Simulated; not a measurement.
```
CELL_PARAMETERS angstrom
      5.19197     0.00000     0.00000
      0.00000     4.97960     0.00000
      0.00000     0.00000     4.97798
ATOMIC_POSITIONS crystal
  Zr 0.03238 0.26909 0.24158
  Zr 0.96762 0.73091 0.74158
  Zr 0.53238 0.73091 0.24158
  Zr 0.46762 0.26909 0.74158
  O  0.37651 0.08121 0.12082
  O  0.62349 0.91879 0.62082
  O  0.87651 0.91879 0.12082
  O  0.12349 0.08121 0.62082
  O  0.23949 0.54460 0.99360
  O  0.76051 0.45540 0.49360
  O  0.73949 0.45540 0.99360
  O  0.26051 0.54460 0.49360
```

The cell was generated from a structure type, relaxed within its symmetry, and need not be the phase found at ambient conditions. The polar cell is relaxed at 10 GPa. The structure is held there; whether it is the stable one at that pressure was not tested.

Problem. Give the diagonal Born effective charges atom by atom and the electronic dielectric tensor from linear response, DFT at the PBEsol level.

Solution. 
```csv
atom,Z*xx,Z*yy,Z*zz
Zr1,5.45,5.71,5.03
Zr2,5.45,5.71,5.03
Zr3,5.45,5.71,5.03
Zr4,5.45,5.71,5.03
O5,-2.62,-3.10,-2.47
O6,-2.62,-3.10,-2.47
O7,-2.62,-3.10,-2.47
O8,-2.62,-3.10,-2.47
O9,-2.82,-2.61,-2.56
O10,-2.82,-2.61,-2.56
O11,-2.82,-2.61,-2.56
O12,-2.82,-2.61,-2.56
```

ε∞ diagonal: 5.52, 5.74, 5.37. The k mesh is 5×5×5. 

The PAW data sets were generated under PBE and serve the other functionals too.
